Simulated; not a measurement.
Results of G0W0@PBEsol+SOC (hard PAW, contour deformation, complete-basis limit, spin–orbit shift from PBEsol) for Li3P (P6₃/mmc, No. 194, 8 atoms in the cell; start COD 1010290).

Numerical settings: largest k mesh 6×6×2 (not extrapolated in the mesh).

Cell (measured lattice):

Space group P6₃/mmc (No. 194); a = b = 4.2640 Å, c = 7.5790 Å, α = β = 90.00°, γ = 120.00°

```csv
atom,site,symmetry,x,y,z
P,2c,-6m2,0.3333,0.6667,0.2500
Li,2b,-6m2,0.0000,0.0000,0.2500
Li,4f,3m.,0.6667,0.3333,0.0830
```

Task: What does this level give for the band gap?

Result: 
* **band gap**: 1.61 eV

Note: spin–orbit coupling enters as the shift of the gap found with a semilocal functional; cell and atoms aren't relaxed at this level.

Computed values are for the static lattice.

It cost around 70 core-minutes (rough) of CPU time.
